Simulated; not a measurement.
# Fe, pressure series

Start from Fe in the hcp (Mg type) structure (space group P6_3/mmc, No. 194; a = 2.429 Å, c = 3.842 Å; non-magnetic; a cell from a computed database, its experimental status unchecked).

Cell and atoms are relaxed at each pressure.

Method: PBEsol (plane waves to 420 eV, PAW, no spin-orbit coupling).

```json
[
 {"pressure (GPa)": "-2", "volume per atom (Å³/atom)": "9.875"},
 {"pressure (GPa)": "-1", "volume per atom (Å³/atom)": "9.844"},
 {"pressure (GPa)": "0", "volume per atom (Å³/atom)": "9.813"},
 {"pressure (GPa)": "0.3", "volume per atom (Å³/atom)": "9.804"},
 {"pressure (GPa)": "0.7", "volume per atom (Å³/atom)": "9.792"},
 {"pressure (GPa)": "1.5", "volume per atom (Å³/atom)": "9.769"},
 {"pressure (GPa)": "3", "volume per atom (Å³/atom)": "9.725"},
 {"pressure (GPa)": "7.5", "volume per atom (Å³/atom)": "?"},
 {"pressure (GPa)": "10", "volume per atom (Å³/atom)": "9.534"}
]
```

Task: Fit the third-order Birch–Murnaghan form P(V) = (3B₀/2)[(V₀/V)^(7/3) − (V₀/V)^(5/3)]·[1 + (3/4)(B₀′ − 4)((V₀/V)^(2/3) − 1)] (squares taken in P) to the rows shown and predict the withheld row.

Result: Least squares on the printed values gives V₀ = 9.813 Å³/atom, B₀ = 325 GPa, B₀′ = 4.5; this predicts 9.600 Å³/atom, and the run gives 9.600 Å³/atom, in agreement.

Load acts through the strain it causes; cell and atoms are relaxed under it. No phonon test of stability was made. Competing high-pressure phases were not computed. Seeded moments were not kept for the base. The final runs are not spin-polarised. This is not the structure that Fe has at room temperature and ambient pressure.

The program is a quantum-chemistry and plane-wave code.
